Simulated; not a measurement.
Take Li (space group R-3m, No. 166; a = 3.056 Å, c = 22.510 Å (hexagonal axes); relaxed with 0.1 eV smearing) as the base. Axes: x lies along a and z along c of the hexagonal cell.

Calculations: PBEsol (plane waves to 420 eV, PAW, spin-orbit coupling left out).

Modification: the cell is stretched by 2.02 % along z with no lateral relaxation, atoms relaxed at fixed cell.

Task: Predict the stress tensor and what it implies for the stiffness.

Result: Stress of the strained cell less that of the base (GPa, compression positive):
```
   -0.1     0.0     0.0
    0.0    -0.1     0.0
    0.0     0.0    -0.6
```

Then −Δσ_ii/ε with ε = 0.0202 gives secant stiffness values (nonlinear terms included at this strain): C33 ≈ 28 GPa.

No phonon test of stability was made. This is not the structure that Li has at room temperature and ambient pressure.

The program is an electronic-structure code.
